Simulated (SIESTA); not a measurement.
# Input and output of a self-consistent single point for YBrO (P4/nmm, 6 atoms in the cell) (SIESTA)

Level of theory: GGA PBEsol, numerical atomic orbitals DZP, PseudoDojo PBEsol standard norm-conserving potentials (rewritten from UPF to PSML) (SIESTA).

Input:

```
# files in the folder: Y.psml Br.psml O.psml (PseudoDojo PBEsol standard)
SystemName  YBrO
SystemLabel siesta

NumberOfAtoms                6
NumberOfSpecies              3
%block ChemicalSpeciesLabel
  1 39 Y
  2 35 Br
  3 8 O
%endblock ChemicalSpeciesLabel
LatticeConstant              3.818209 Ang
%block LatticeVectors
     1.000000000    0.000000000    0.000000000
     0.000000000    1.000000000    0.000000000
     0.000000000    0.000000000    2.250318147
%endblock LatticeVectors
AtomicCoordinatesFormat      Fractional
%block AtomicCoordinatesAndAtomicSpecies
     0.000000000    0.500000000    0.130190000  1
     0.500000000    0.000000000    0.869810000  1
     0.000000000    0.500000000    0.678780000  2
     0.500000000    0.000000000    0.321220000  2
     0.000000000    0.000000000    0.000000000  3
     0.500000000    0.500000000    0.000000000  3
%endblock AtomicCoordinatesAndAtomicSpecies

XC.functional                GGA
XC.authors                   PBEsol
PAO.BasisSize                DZP
PAO.EnergyShift              0.01 Ry
MeshCutoff                   400 Ry
%block kgrid.MonkhorstPack
    7   0   0  0.0
    0   7   0  0.0
    0   0   3  0.0
%endblock kgrid.MonkhorstPack
OccupationFunction           FD
ElectronicTemperature        50.0 meV

MaxSCFIterations             150
SCF.Mixer.Method             Pulay
SCF.Mixer.Weight             0.25
SCF.Mixer.History            6
SCF.DM.Tolerance             1.0E-04
Diag.ParallelOverK           true
WriteForces                  true
```

Output, abridged:

```
reinit: Reading from file input.fdf

reinit: System Name: YBrO
reinit: System Label: siesta

coor:   Atomic-coordinates input format  =     Fractional

siesta: Atomic coordinates (Bohr) and species
siesta:      0.00000   3.60768   2.11388  1        1
siesta:      3.60768   0.00000  14.12300  1        2
siesta:      0.00000   3.60768  11.02127  2        3
siesta:      3.60768   0.00000   5.21561  2        4
siesta:      0.00000   0.00000   0.00000  3        5
siesta:      3.60768   3.60768   0.00000  3        6

siesta: System type = bulk

initatomlists: Number of atoms, orbitals, and projectors:      6    90    98

siesta: ******************** Simulation parameters ****************************
redata: Spin configuration                          = none
redata: Time-Reversal Symmetry                      = T
redata: Number of Atomic Species                    =        3
redata: Mesh Cutoff                                 =   400.0000 Ry
redata: Net charge of the system                    =     0.0000 |e|
redata: Min. number of SCF Iter                     =        0
redata: Max. number of SCF Iter                     =      150
redata: SCF convergence failure will abort job
redata: SCF mix quantity                            = Hamiltonian
redata: Mix DM or H after convergence               =   F
redata: Recompute H after scf cycle                 =   F
redata: Mix DM in first SCF step                    =   T
redata: No kicks to SCF
redata: DM Mixing Weight for Kicks                  =     0.5000
redata: Require Harris convergence for SCF          =   F
redata: Harris energy tolerance for SCF             =     0.000100 eV
redata: Require DM convergence for SCF              =   T
redata: DM tolerance for SCF                        =     0.000100
redata: Require EDM convergence for SCF             =   F
redata: EDM tolerance for SCF                       =     0.001000 eV
redata: Require H convergence for SCF               =   T
redata: Hamiltonian tolerance for SCF               =     0.001000 eV
redata: Require (free) Energy convergence for SCF   =   F
redata: (free) Energy tolerance for SCF             =     0.000100 eV
redata: Using DFT-D3 dispersion                     =   F
redata: Using Saved Data (generic)                  =   F
redata: Method of Calculation                       = Diagonalization
redata: Electronic Temperature                      =   580.2259 K
redata: Number of TDED substeps                     =        3
redata: Dynamics option                             = Single-point calculation
redata: Save all siesta data in one NC              =   F
redata: ***********************************************************************

%block SCF.Mixers
  Pulay
%endblock SCF.Mixers

%block SCF.Mixer.Pulay
  # Mixing method
  method pulay
  variant stable

  # Mixing options
  weight 0.2500
  weight.linear 0.2500
  history 6
%endblock SCF.Mixer.Pulay

DM_history_depth set to one: no extrapolation allowed by default for geometry relaxation
Size of DM history Fstack: 1
Total number of electrons:    48.000000
Total ionic charge:    48.000000

* ProcessorY, Blocksize:    1  64

* Orbital distribution balance (max,min):    90    90

 Kpoints in:           84 . Kpoints trimmed:           74

siesta: k-grid: Number of k-points = 74
siesta: k-points from Monkhorst-Pack grid
siesta: k-cutoff (effective) =    12.888 Ang
siesta: k-point supercell and displacements
siesta: k-grid:     7     0     0      0.000
siesta: k-grid:     0     7     0      0.000
siesta: k-grid:     0     0     3      0.000

diag: Algorithm                                     = D&C
diag: Parallel over k                               =   F
diag: Use parallel 2D distribution                  =   F
diag: Parallel block-size                           = 64
diag: Parallel distribution                         =     1 x     1
diag: Used triangular part                          = Lower
diag: Absolute tolerance                            =  0.100E-15
diag: Orthogonalization factor                      =  0.100E-05
diag: Memory factor                                 =  1.0000

superc: Internal auxiliary supercell:     5 x     5 x     3  =      75
superc: Number of atoms, orbitals, and projectors:    450   6750   7350

                        Single-point calculation

superc: Internal auxiliary supercell:     5 x     5 x     3  =      75
superc: Number of atoms, orbitals, and projectors:    450   6750   7350

outcell: Unit cell vectors (Ang):
        3.818209    0.000000    0.000000
        0.000000    3.818209    0.000000
        0.000000    0.000000    8.592185

outcell: Cell vector modules (Ang)   :    3.818209    3.818209    8.592185
outcell: Cell angles (23,13,12) (deg):     90.0000     90.0000     90.0000
outcell: Cell volume (Ang**3)        :    125.2631
new_DM -- step:     1
Initializing Density Matrix...

Attempting to read DM from file... Failed...
DM filled with atomic data:

InitMesh: MESH = 48 x 48 x 108 = 248832
InitMesh: Mesh cutoff (required, used) =   400.000   436.659 Ry

stepf: Fermi-Dirac step function

        iscf     Eharris(eV)        E_KS(eV)     FreeEng(eV)     dDmax    Ef(eV) dHmax(eV)
   scf:    1    -3963.802830    -3975.874980    -3975.874980  1.754706 -4.304751 13.905938
   scf:    2    -3985.367735    -3982.469031    -3982.469031  0.123274 -4.679102  2.025542
   scf:    3    -3982.875217    -3982.729774    -3982.729774  0.034416 -5.120112  1.007123
   scf:    4    -3982.792867    -3982.765854    -3982.765854  0.033538 -5.442227  0.312225
   scf:    5    -3982.779838    -3982.774213    -3982.774213  0.036946 -5.649364  0.095681
   scf:    6    -3982.769136    -3982.773100    -3982.773100  0.003314 -5.627049  0.211005
   scf:    7    -3982.775096    -3982.774210    -3982.774210  0.000980 -5.631514  0.120871
   scf:    8    -3982.774937    -3982.774742    -3982.774742  0.001221 -5.635519  0.008425
   scf:    9    -3982.774746    -3982.774745    -3982.774745  0.000096 -5.636499  0.000259

SCF Convergence by DM+H criterion
max |DM_out - DM_in|         :     0.0000962437
max |H_out - H_in|      (eV) :     0.0002588805
SCF cycle converged after 9 iterations

Using DM_out to compute the final energy and forces

siesta: E_KS(eV) =            -3982.7747

siesta: E_KS - E_eggbox =     -3982.7747

siesta: Atomic forces (eV/Ang):
     1   -0.000000   -0.000000    0.285289
     2   -0.000000   -0.000000   -0.285289
     3    0.000000    0.000000   -0.014864
     4   -0.000000    0.000000    0.014864
     5    0.000000    0.000000    0.000000
     6    0.000000    0.000000   -0.000000
   Tot   -0.000000   -0.000000   -0.000000
   Max    0.285289
   Res    0.095225    sqrt( Sum f_i^2 / 3N )
   Max    0.285289    constrained

Stress tensor Voigt[x,y,z,yz,xz,xy] (kbar):       17.52       17.52       15.17        0.00       -0.00       -0.00
(Free)E + p*V (eV/cell)    -3984.0832
Target enthalpy (eV/cell)    -3982.7747

siesta: Program's energy decomposition (eV):
siesta: Ebs     =      -886.918348
siesta: Eions   =      6180.933203
siesta: Ena     =      1422.763966
siesta: Ekin    =      1475.229925
siesta: Enl     =       207.172072
siesta: Eso     =         0.000000
siesta: Edftu   =         0.000000
siesta: DEna    =        31.020519
siesta: DUscf   =         1.801211
siesta: DUext   =         0.000000
siesta: Ex      =      -862.219526
siesta: Ec      =       -77.609709
siesta: Exc     =      -939.829235
siesta: Eharris =     -3982.774746
siesta: Etot    =     -3982.774745
siesta: FreeEng =     -3982.774745

siesta: Atomic forces (eV/Ang):
siesta:      1   -0.000000   -0.000000    0.285289
siesta:      2   -0.000000   -0.000000   -0.285289
siesta:      3    0.000000    0.000000   -0.014864
siesta:      4   -0.000000    0.000000    0.014864
siesta:      5    0.000000    0.000000    0.000000
siesta:      6    0.000000    0.000000   -0.000000
siesta: ----------------------------------------
siesta:    Tot   -0.000000   -0.000000   -0.000000

siesta: Stress tensor (static) (eV/Ang**3):
siesta:     0.010936   -0.000000   -0.000000
siesta:    -0.000000    0.010936    0.000000
siesta:    -0.000000    0.000000    0.009466

siesta: Cell volume =        125.263059 Ang**3

siesta: Pressure (static):
siesta:                Solid            Molecule  Units
siesta:          -0.00011377         -0.00005990  Ry/Bohr**3
siesta:          -0.01044583         -0.00549980  eV/Ang**3
siesta:         -16.73605719         -8.81165026  kBar
```

The run converged in 9 iterations.

The starting cell comes from a database of computed structures (which also holds hypothetical and non-ambient phases and stackings), without a prior relaxation at this level. Its lattice was rescaled by a random factor within 2.5 % of one. Values carry the incompleteness of an atom-centred basis.
